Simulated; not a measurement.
**Defect calculation: B_Ga in zinc-blende GaSb**

Computed with PBE, PAW (plane waves to 420 eV). Details: 64-site cell; 2×2×2 shifted k-points; start: the Ga site; no spin–orbit coupling; the functional closes the host's gap; not converged in cell size.

Neighbours after relaxation, in Å: of the B atom: Sb 2.39, Sb 2.39, Sb 2.39, Sb 2.39.

| charge | moment (μB) | largest move off a lattice site (Å) |
|---|---|---|
| 0 | not spin-polarised | 0.30 |
